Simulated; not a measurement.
Take MoS$_{2}$ in the 3R-MoS2 type structure (space group R3m, No. 160; a = 3.116 Å, c = 17.356 Å (hexagonal axes); layered, stacked along the Cartesian z axis) as the base.

Structures relaxed with DFT with PBEsol-D3(BJ), PAW potentials and a 420 eV plane-wave cutoff, scalar-relativistic without spin-orbit coupling.

Base:

Simulated powder pattern, Cu Kα, λ = 1.54184 Å (kinematic, ideal powder, no thermal factors, no anomalous dispersion; the 10 strongest lines at most, above 2 %, up to 2θ = 90°):

```json
[
 {"2θ (°)": "15.32", "I/Imax (%)": "100", "hkl": "(003)"},
 {"2θ (°)": "33.61", "I/Imax (%)": "39", "hkl": "(101)"},
 {"2θ (°)": "34.82", "I/Imax (%)": "37", "hkl": "(012)"},
 {"2θ (°)": "39.32", "I/Imax (%)": "53", "hkl": "(104)"},
 {"2θ (°)": "42.43", "I/Imax (%)": "53", "hkl": "(015)"},
 {"2θ (°)": "49.96", "I/Imax (%)": "27", "hkl": "(107)"},
 {"2θ (°)": "54.25", "I/Imax (%)": "14", "hkl": "(018)"},
 {"2θ (°)": "59.32", "I/Imax (%)": "26", "hkl": "(110)"},
 {"2θ (°)": "61.66", "I/Imax (%)": "14", "hkl": "(113)"},
 {"2θ (°)": "79.01", "I/Imax (%)": "13", "hkl": "(119)"}
]
```

It is then changed as follows: Si replaces 50.0 % of the S, ordered in a cell of 12 atoms (starting symmetry Pm) and fully relaxed.

Starting cell:

```xyz
12
Lattice="-1.5183 -2.6298 0.0000 -1.5183 0.8766 5.6388 -7.5916 4.3830 -5.6388" Properties=species:S:1:pos:R:3 pbc="T T T"
Mo    -7.5916     4.3830    -5.6382
Mo    -7.5916     2.6298     0.0007
Mo    -4.5550     2.6298     0.0007
Mo    -3.0366     0.0000     0.0007
S     -6.0733     3.5064     1.5192
Si    -4.5550     0.8766     1.5192
S     -1.5183     0.8766     1.5192
Si    -7.5916     2.6298    -4.1196
Si    -6.0733     3.5064    -1.5204
Si    -4.5550     0.8766    -1.5204
S     -3.0366     1.7532     4.1184
S     -9.1099     3.5064    -1.5204
```

How do the reflections move or split?


Simulated powder pattern, Cu Kα, λ = 1.54184 Å (kinematic, ideal powder, no thermal factors, no anomalous dispersion; the 10 strongest lines at most, above 2 %, up to 2θ = 90°):

```json
[
 {"2θ (°)": "15.74", "I/Imax (%)": "100", "hkl": "(100)"},
 {"2θ (°)": "34.42", "I/Imax (%)": "17", "hkl": "(004)"},
 {"2θ (°)": "34.53", "I/Imax (%)": "36", "hkl": "(012)"},
 {"2θ (°)": "36.53", "I/Imax (%)": "36", "hkl": "(1 1 -2)"},
 {"2θ (°)": "39.73", "I/Imax (%)": "47", "hkl": "(112)"},
 {"2θ (°)": "41.16", "I/Imax (%)": "26", "hkl": "(104)"},
 {"2θ (°)": "41.95", "I/Imax (%)": "25", "hkl": "(2 0 -4)"},
 {"2θ (°)": "44.91", "I/Imax (%)": "38", "hkl": "(2 1 -2)"},
 {"2θ (°)": "50.26", "I/Imax (%)": "18", "hkl": "(212)"},
 {"2θ (°)": "60.81", "I/Imax (%)": "18", "hkl": "(1 1 -6)"}
]
```

The indices refer to each structure's own conventional cell; one index is shown for lines that coincide. The space group is now Pm (No. 6).

These are small ordered cells, not random alloys; other orderings at the same x differ. No phonon test of stability was made. The final runs are not spin-polarised. MoSiS has a high density of states at the Fermi level and may be magnetic at this level.
